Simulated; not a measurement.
cubic perovskite SrTiO3, (001) cell, strained to BaTiO3 -2.0% (untilted and non-polar, as the cell's symmetry holds it, where a distortion can lie lower; held in plane at the lattice of BaTiO3 strained by -2 %): strain +0.06 and +0.06 % in plane, -0.04 % along the normal after relaxing.

```xyz
5
Lattice="3.9389 0.0000 0.0000 0.0000 3.9389 0.0000 0.0000 0.0000 3.9349" Properties=species:S:1:pos:R:3 pbc="T T T"
Sr     0.0000     0.0000     0.0000
O      1.9695     1.9695     0.0000
Ti     1.9695     1.9695     1.9674
O      1.9695     0.0000     1.9674
O      0.0000     1.9695     1.9674
```

Methods: PBE (plane waves to 420 eV, PAW); r2SCAN (plane waves to 500 eV, PAW); PBE with spin-orbit coupling (plane waves to 420 eV, PAW); HSE06 (plane waves to 420 eV, PAW); HSE06 with spin-orbit coupling (plane waves to 420 eV, PAW). Geometries and values that name no level are of the first. Values not marked SOC have no spin–orbit coupling; the runs are not spin-polarised; PBE gaps are too small against experiment. Its k-point mesh 8×8×8, Fermi–Dirac width 0.01 eV. HSE06 ran on meshes of its own (5×5×5, 4×4×4); its edges and gaps are taken over the mesh and over extra points off it, mostly where PBE has its edges.

All levels ran on one geometry.

```csv
level,mesh,gap (eV),valence edge over the mean potential (eV),conduction edge (eV)
PBE,8×8×8,1.84,5.84,7.68
r2SCAN,8×8×8,2.21,5.51,7.72
HSE06,5×5×5,3.27,4.82,8.09
PBE+SOC,8×8×8,1.82,5.85,7.67
HSE06+SOC,4×4×4,3.24,4.83,8.07
```
